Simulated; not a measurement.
A set of related cells and their Bader charge of Ti.

Cell A: a supercell of 32 sites of Au (fcc, Fm-3m) with Ti on an Au site (12 Au at 2.89 Å); spin state with PBE: net moment 0.2 μB a cell, k-point mesh 5×5×5.
```yaml
crystal:
  lattice:
    - [8.31619, 0.00000, 0.00000]
    - [0.00000, 8.31619, 0.00000]
    - [0.00000, 0.00000, 8.31619]
  atoms:
    - { symbol: Ti, position: [0.00000, 0.00000, 0.00000] }
    - { symbol: Au, position: [0.00000, 0.24593, 0.24593] }
    - { symbol: Au, position: [0.24593, 0.00000, 0.24593] }
    - { symbol: Au, position: [0.24593, 0.24593, 0.00000] }
    - { symbol: Au, position: [0.00000, 0.00000, 0.50000] }
    - { symbol: Au, position: [0.00000, 0.24593, 0.75407] }
    - { symbol: Au, position: [0.24593, 0.00000, 0.75407] }
    - { symbol: Au, position: [0.25003, 0.25003, 0.50000] }
    - { symbol: Au, position: [0.00000, 0.50000, 0.00000] }
    - { symbol: Au, position: [0.00000, 0.75407, 0.24593] }
    - { symbol: Au, position: [0.25003, 0.50000, 0.25003] }
    - { symbol: Au, position: [0.24593, 0.75407, 0.00000] }
    - { symbol: Au, position: [0.00000, 0.50000, 0.50000] }
    - { symbol: Au, position: [0.00000, 0.75407, 0.75407] }
    - { symbol: Au, position: [0.25003, 0.50000, 0.74997] }
    - { symbol: Au, position: [0.25003, 0.74997, 0.50000] }
    - { symbol: Au, position: [0.50000, 0.00000, 0.00000] }
    - { symbol: Au, position: [0.50000, 0.25003, 0.25003] }
    - { symbol: Au, position: [0.75407, 0.00000, 0.24593] }
    - { symbol: Au, position: [0.75407, 0.24593, 0.00000] }
    - { symbol: Au, position: [0.50000, 0.00000, 0.50000] }
    - { symbol: Au, position: [0.50000, 0.25003, 0.74997] }
    - { symbol: Au, position: [0.75407, 0.00000, 0.75407] }
    - { symbol: Au, position: [0.74997, 0.25003, 0.50000] }
    - { symbol: Au, position: [0.50000, 0.50000, 0.00000] }
    - { symbol: Au, position: [0.50000, 0.74997, 0.25003] }
    - { symbol: Au, position: [0.74997, 0.50000, 0.25003] }
    - { symbol: Au, position: [0.75407, 0.75407, 0.00000] }
    - { symbol: Au, position: [0.50000, 0.50000, 0.50000] }
    - { symbol: Au, position: [0.50000, 0.74997, 0.74997] }
    - { symbol: Au, position: [0.74997, 0.50000, 0.74997] }
    - { symbol: Au, position: [0.74997, 0.74997, 0.50000] }
```

Cell B: a slab of composition TiSi16O32, 49 atoms, hexagonal cell of 10.62 Å (97.7 Å²), symmetry Cm within 0.02 Å, 6.4 Å thick under 16 Å of vacuum, in-plane vectors held at the given values, so it may be strained; planes from bottom to top: O12 | Si8 | O8 | Si8 | O12 | Ti, its two faces unlike (dipole correction applied); a model cell; spin state with PBE: net moment 3.7 μB a cell, k-point mesh 3×3×1.
```
CELL_PARAMETERS angstrom
     10.62000     0.00000     0.00000
     -5.31000     9.19719     0.00000
      0.00000     0.00000    22.04263
ATOMIC_POSITIONS crystal
  Si 0.16446 0.33223 0.53363
  Si 0.16497 0.33249 0.38622
  O  0.16536 0.33268 0.45998
  Si 0.33302 0.16793 0.53351
  Si 0.33135 0.16551 0.38611
  O  0.33047 0.16441 0.46001
  O  0.25239 0.99959 0.55963
  O  0.24764 0.99891 0.36128
  O  0.99819 0.24910 0.55850
  O  0.99844 0.24922 0.36138
  O  0.24787 0.24877 0.55859
  O  0.24849 0.24928 0.36147
  Si 0.16374 0.83187 0.53328
  Si 0.16459 0.83229 0.38592
  O  0.16625 0.83313 0.45993
  Si 0.33302 0.66510 0.53351
  Si 0.33135 0.66585 0.38611
  O  0.33047 0.66606 0.46001
  O  0.24787 0.49910 0.55859
  O  0.24849 0.49920 0.36147
  O  0.99774 0.74887 0.55773
  O  0.99776 0.74888 0.36162
  O  0.25239 0.75280 0.55963
  O  0.24764 0.74873 0.36128
  Si 0.66588 0.33297 0.53346
  Si 0.66498 0.33232 0.38605
  O  0.66529 0.33273 0.45979
  Si 0.83160 0.16580 0.53355
  Si 0.83170 0.16585 0.38612
  O  0.83179 0.16590 0.45985
  O  0.74862 0.99924 0.55842
  O  0.74843 0.99925 0.36125
  O  0.49908 0.25028 0.55845
  O  0.49803 0.24848 0.36152
  O  0.74862 0.24938 0.55842
  O  0.74843 0.24918 0.36125
  Si 0.66588 0.83291 0.53346
  Si 0.66498 0.83266 0.38605
  O  0.66529 0.83256 0.45979
  Si 0.83040 0.66520 0.53326
  Si 0.83060 0.66530 0.38589
  O  0.82957 0.66479 0.45961
  O  0.74853 0.49925 0.55852
  O  0.74767 0.49878 0.36098
  O  0.49908 0.74879 0.55845
  O  0.49803 0.74954 0.36152
  O  0.74853 0.74928 0.55852
  O  0.74767 0.74889 0.36098
  Ti 0.32735 0.91367 0.65239
```

Computed with an electronic-structure code (plane waves, PAW), the program's default PAW set, cutoff 420 eV. The structures are at rest with PBE, within the held lattices. Neutral cells; Fermi-Dirac smearing of at most 0.10 eV in the solids, energies taken to zero width. Both cells are relaxed on a coarser mesh (cell A from a start prepared with the learned potential CHGNet) till forces fall under 0.03 eV/Å, which some starts already meet. The structures are the rest points that the relaxations reached, not proven lowest. Spin-orbit coupling is left out. No search over spin orders was made beyond those shown. No correction for cell size. A dispersion term ran beside these levels; it doesn't touch the electrons. Electrons of density maxima off the nuclei are shared among the atoms. Mean over the atoms, with the range where they differ; positive means electrons lost.

Q: What does PBE give for the Bader charge of Ti of each cell (e)?

A: 
```csv
cell,PBE
A,1.54
B,0.31
```

With PBE the value of A exceeds that of B by 1.23 e.

The program is a quantum-chemistry and plane-wave code.
